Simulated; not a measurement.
Consider PbTe in the rock salt structure (space group Fm-3m, No. 225).

```
PbTe
1.0
    0.00000     3.28473     3.28473
    3.28473     0.00000     3.28473
    3.28473     3.28473     0.00000
Te Pb
1 1
Cartesian
  3.28473   3.28473   3.28473
  0.00000   0.00000   0.00000
```

Cartesian axes are those of the cell as printed.

The values are results of PBE (PAW, spin-orbit coupling left out), not measurements.

Before the change:

The band gap is 0.83 eV. The smallest direct gap is 0.83 eV and the volume per atom is 35.44 Å³.

One thing is altered: biaxial strain −0.83 %, plane normal [111], relaxed out of plane (Cartesian); in-plane vectors clamped, the third vector and the atoms free.

Q: Estimate the effect on the energy relative to the base, band gap, smallest direct gap and volume per atom.

A: The energy increases by 0.9 meV/atom; the band gap drops by 0.12 eV (0.83 eV → 0.71 eV); the smallest direct gap shrinks by 0.03 eV to 0.80 eV; the volume per atom decreases by 0.30 Å³ to 35.14 Å³.

With Pb and Te present, leaving out spin-orbit coupling can change the band edges. Whether these cells are dynamically stable was not tested.
